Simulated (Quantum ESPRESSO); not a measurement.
## A self-consistent single point of LiFeF₄ (I4_1/a, 12 atoms in the cell) with Quantum ESPRESSO

Computed with LDA (PZ), GBRV 1.5 ultrasoft (LDA) pseudopotentials (plane waves; Quantum ESPRESSO).

This input was run:

```fortran
&CONTROL
  calculation = 'scf',
  prefix = 'scf',
  outdir = './out',
  pseudo_dir = './',
  tprnfor = .true.,
  tstress = .true.,
/
&SYSTEM
  ibrav = 0,
  celldm(1) = 12.5152591035,
  nat = 12,
  ntyp = 3,
  ecutwfc = 50,
  ecutrho = 400,
  occupations = 'smearing',
  smearing = 'gaussian',
  degauss = 0.00147,
  nspin = 2,
  starting_magnetization(2) = 0.250,
/
&ELECTRONS
  conv_thr = 1.0d-9,
  mixing_beta = 0.4,
/
ATOMIC_SPECIES
Li     6.9400  li_lda_v1.4.uspp.F.UPF
Fe    55.8450  fe_lda_v1.5.uspp.F.UPF
F     18.9984  f_lda_v1.4.uspp.F.UPF
ATOMIC_POSITIONS {crystal}
Li    0.7500000000    0.2500000000    0.5000000000
Li    0.0000000000    0.0000000000    0.0000000000
Fe    0.5000000000    0.5000000000    0.0000000000
Fe    0.2500000000    0.7500000000    0.5000000000
F     0.2012400000    0.6917600000    0.0316800000
F     0.4417600000    0.9100800000    0.9905200000
F     0.6600800000    0.1695600000    0.9683200000
F     0.9195600000    0.4512400000    0.0094800000
F     0.5487600000    0.5582400000    0.4683200000
F     0.3082400000    0.3399200000    0.5094800000
F     0.0899200000    0.0804400000    0.5316800000
F     0.8304400000    0.7987600000    0.4905200000
K_POINTS {automatic}
5 5 5  0 0 0
CELL_PARAMETERS {alat}
  -0.3698242032     0.3698242032     0.8523262975
   0.3698242032    -0.3698242032     0.8523262975
   0.3698242032     0.3698242032    -0.8523262975
```

Log, with long lists cut:

```
     Message from routine setup:
     using ibrav=0 with symmetry is DISCOURAGED, use correct ibrav instead
     G-vector sticks info
     --------------------
     sticks:   dense  smooth     PW     G-vecs:    dense   smooth      PW
     Sum        4431    2229    647               123539    43633    6817

     bravais-lattice index     =            0
     lattice parameter (alat)  =      12.5153  a.u.
     unit-cell volume          =     914.0629 (a.u.)^3
     number of atoms/cell      =           12
     number of atomic types    =            3
     number of electrons       =        94.00
     number of Kohn-Sham states=           56
     kinetic-energy cutoff     =      50.0000  Ry
     charge density cutoff     =     400.0000  Ry
     scf convergence threshold =      1.0E-09
     mixing beta               =       0.4000
     number of iterations used =            8  plain     mixing
     Exchange-correlation=  SLA  PZ   NOGX NOGC
                           (   1   1   0   0   0   0   0)

     crystal axes: (cart. coord. in units of alat)
               a(1) = (  -0.369824   0.369824   0.852326 )
               a(2) = (   0.369824  -0.369824   0.852326 )
               a(3) = (   0.369824   0.369824  -0.852326 )

     reciprocal axes: (cart. coord. in units 2 pi/alat)
               b(1) = (  0.000000  1.351994  0.586630 )
               b(2) = (  1.351994  0.000000  0.586630 )
               b(3) = (  1.351994  1.351994  0.000000 )

     ./li_lda_v1.4.uspp.F.UPF
     Pseudo is Ultrasoft, Zval =  3.0
     Using radial grid of  751 points,  5 beta functions with:
     Q(r) pseudized with 10 coefficients,  rinner =    1.150   1.150   1.150

     ./fe_lda_v1.5.uspp.F.UPF
     Pseudo is Ultrasoft + core correction, Zval = 16.0
     Using radial grid of  861 points,  6 beta functions with:
     Q(r) pseudized with  8 coefficients,  rinner =    1.000   1.000   1.000
   [... lines left out ...]
         5        F      tau(   5) = (   0.1931222  -0.1696901   0.7341257  )
         6        F      tau(   6) = (   0.5395143   0.1931222   0.3079625  )
         7        F      tau(   7) = (   0.1767020   0.5395143  -0.1182006  )
         8        F      tau(   8) = (  -0.1696901   0.1767020   1.1602888  )
         9        F      tau(   9) = (   0.1767020   0.1696901   0.5443638  )
        10        F      tau(  10) = (   0.2001341   0.1767020   0.1182006  )
        11        F      tau(  11) = (   0.1931222   0.2001341  -0.3079625  )
        12        F      tau(  12) = (   0.1696901   0.1931222   0.9705269  )

     number of k points=    21  Gaussian smearing, width (Ry)=  0.0015
                       cart. coord. in units 2pi/alat
        k(    1) = (   0.0000000   0.0000000   0.0000000), wk =   0.0080000
        k(    2) = (   0.2703987   0.2703987   0.0000000), wk =   0.0320000
        k(    3) = (   0.5407975   0.5407975   0.0000000), wk =   0.0320000
   [... 18 lines left out ...]

     Dense  grid:   123539 G-vectors     FFT dimensions: (  80,  80,  80)

     Smooth grid:    43633 G-vectors     FFT dimensions: (  60,  60,  60)

     Initial potential from superposition of free atoms

     starting charge      91.0985, renormalised to      94.0000
     Self-consistent Calculation

     iteration #  1     ecut=    50.00 Ry     beta= 0.40
     Davidson diagonalization with overlap
     ethr =  1.00E-02,  avg # of iterations =  2.0

     total energy              =    -918.11499826 Ry
     estimated scf accuracy    <       0.94875880 Ry

     total magnetization       =    10.00 Bohr mag/cell
     absolute magnetization    =    10.00 Bohr mag/cell

     iteration #  2     ecut=    50.00 Ry     beta= 0.40
     Davidson diagonalization with overlap
     ethr =  1.01E-03,  avg # of iterations =  2.0

     total energy              =    -918.19174537 Ry
     estimated scf accuracy    <       1.16757903 Ry

     total magnetization       =    10.00 Bohr mag/cell
     absolute magnetization    =    10.00 Bohr mag/cell

     iteration #  3     ecut=    50.00 Ry     beta= 0.40
     Davidson diagonalization with overlap
     ethr =  1.01E-03,  avg # of iterations =  1.5

     total energy              =    -918.41163152 Ry
     estimated scf accuracy    <       0.11510708 Ry

   [... lines left out ...]
     estimated scf accuracy    <          1.3E-09 Ry

     total magnetization       =    10.00 Bohr mag/cell
     absolute magnetization    =    10.02 Bohr mag/cell

     iteration # 13     ecut=    50.00 Ry     beta= 0.40
     Davidson diagonalization with overlap
     ethr =  1.39E-12,  avg # of iterations =  2.0

     Magnetic moment per site  (integrated on atomic sphere of radius R)
     atom   1 (R=0.120)  charge=  2.0977  magn=  0.0037
     atom   2 (R=0.120)  charge=  2.0977  magn=  0.0037
     atom   3 (R=0.117)  charge= 12.6932  magn=  3.7689
     atom   4 (R=0.117)  charge= 12.6932  magn=  3.7689
     atom   5 (R=0.117)  charge=  6.2156  magn=  0.1775
     atom   6 (R=0.117)  charge=  6.2156  magn=  0.1775
     atom   7 (R=0.117)  charge=  6.2156  magn=  0.1775
     atom   8 (R=0.117)  charge=  6.2156  magn=  0.1775
     atom   9 (R=0.117)  charge=  6.2156  magn=  0.1775
     atom  10 (R=0.117)  charge=  6.2156  magn=  0.1775
     atom  11 (R=0.117)  charge=  6.2156  magn=  0.1775
     atom  12 (R=0.117)  charge=  6.2156  magn=  0.1775
     End of self-consistent calculation

 ------ SPIN UP ------------

          k = 0.0000 0.0000 0.0000 (  5457 PWs)   bands (ev):

   -86.7496 -86.7495 -53.2191 -53.2171 -53.0404 -53.0404 -53.0398 -53.0398
   -38.4632 -38.4611 -19.1462 -18.6038 -18.5009 -18.5009 -18.4539 -18.4539
   -18.3452 -18.2740  -3.0512  -2.6970  -2.6538  -2.5630  -2.5630  -2.3632
    -2.0074  -1.9742  -1.9742  -1.8663  -1.7686  -1.5825  -1.0227  -1.0227
    -0.6413  -0.3348  -0.3348  -0.0817  -0.0817   0.1749   0.4671   0.6222
     0.6222   0.7452   0.8947   1.0039   1.2264   1.3819   1.6058   1.6058
     1.6471   1.6471   2.3792   2.6430   7.9147  12.2942  12.6747  14.7752

          k = 0.2704 0.2704 0.0000 (  5445 PWs)   bands (ev):

   -86.7496 -86.7495 -53.2189 -53.2173 -53.0403 -53.0403 -53.0399 -53.0399
   -38.4629 -38.4613 -19.0633 -18.5932 -18.5337 -18.5160 -18.4660 -18.4438
   -18.3445 -18.3312  -2.9313  -2.7564  -2.6043  -2.5586  -2.4649  -2.3487
    -2.1810  -2.0197  -1.8405  -1.8166  -1.6989  -1.6391  -1.1650  -1.0040
    -0.6840  -0.3778  -0.3401  -0.2283  -0.1105   0.4288   0.4756   0.5769
     0.6604   0.6770   0.7435   1.1680   1.2475   1.2881   1.5181   1.5614
     1.6254   1.6645   2.4229   2.7105   8.6616  12.4064  12.5703  13.4835

   [... 19 blocks of this kind left out ...]

 ------ SPIN DOWN ----------

          k = 0.0000 0.0000 0.0000 (  5457 PWs)   bands (ev):

   -81.7398 -81.7396 -48.3733 -48.3702 -48.2154 -48.2154 -48.2146 -48.2146
   -38.4561 -38.4542 -18.7966 -18.2399 -18.1366 -18.1366 -18.0901 -18.0901
   -17.9852 -17.9041  -2.0835  -1.8228  -1.7577  -1.5640  -1.5208  -1.4792
    -1.4792  -0.7912  -0.6736  -0.6736  -0.4524  -0.4524  -0.4233  -0.2804
     0.0963   0.1462   0.1462   0.2890   0.2890   1.0206   1.0599   1.0599
     1.0951   1.2709   3.9973   4.3922   4.4096   4.4437   4.6718   4.6718
     4.8847   4.8847   5.4157   5.8833   8.4142  12.6602  13.5547  15.1299

          k = 0.2704 0.2704 0.0000 (  5445 PWs)   bands (ev):

   -81.7398 -81.7396 -48.3730 -48.3705 -48.2154 -48.2154 -48.2146 -48.2146
   -38.4559 -38.4543 -18.7116 -18.2291 -18.1703 -18.1521 -18.1027 -18.0805
   [... lines left out ...]
     the Fermi energy is     3.3440 ev
!    total energy              =    -918.42473260 Ry
     total magnetization       =    10.00 Bohr mag/cell
     absolute magnetization    =    10.02 Bohr mag/cell
   [... lines left out ...]

     convergence has been achieved in  13 iterations

     Forces acting on atoms (cartesian axes, Ry/au):

     atom    1 type  1   force =     0.00000000    0.00000000    0.00000000
     atom    2 type  1   force =     0.00000000    0.00000000    0.00000000
     atom    3 type  2   force =     0.00000000    0.00000000    0.00000000
     atom    4 type  2   force =    -0.00000000    0.00000000   -0.00000000
     atom    5 type  3   force =    -0.00956470    0.00870167    0.00507086
     atom    6 type  3   force =    -0.00870167   -0.00956470    0.00507086
     atom    7 type  3   force =     0.00956470   -0.00870167    0.00507086
     atom    8 type  3   force =     0.00870167    0.00956470    0.00507086
     atom    9 type  3   force =     0.00956470   -0.00870167   -0.00507086
     atom   10 type  3   force =     0.00870167    0.00956470   -0.00507086
     atom   11 type  3   force =    -0.00956470    0.00870167   -0.00507086
     atom   12 type  3   force =    -0.00870167   -0.00956470   -0.00507086

     Total force =     0.039285     Total SCF correction =     0.000011

          total   stress  (Ry/bohr**3)                   (kbar)     P=      -75.42
  -0.00054803  -0.00000000   0.00000000          -80.62       -0.00        0.00
  -0.00000000  -0.00054803  -0.00000000           -0.00      -80.62       -0.00
   0.00000000   0.00000000  -0.00044210            0.00        0.00      -65.04

   JOB DONE.
```

The run converged in 13 iterations.

The starting cell comes from a database of computed structures (which also holds hypothetical and non-ambient phases and stackings), without a prior relaxation at this level. Its lattice was rescaled by a random factor within 2.5 % of one. The magnetic order is the one reached from the typed start; others were not searched systematically. With a pressure of about -8 GPa the cell is away from its equilibrium volume at this level.

Cost on one core of a shared machine: roughly 5 min.
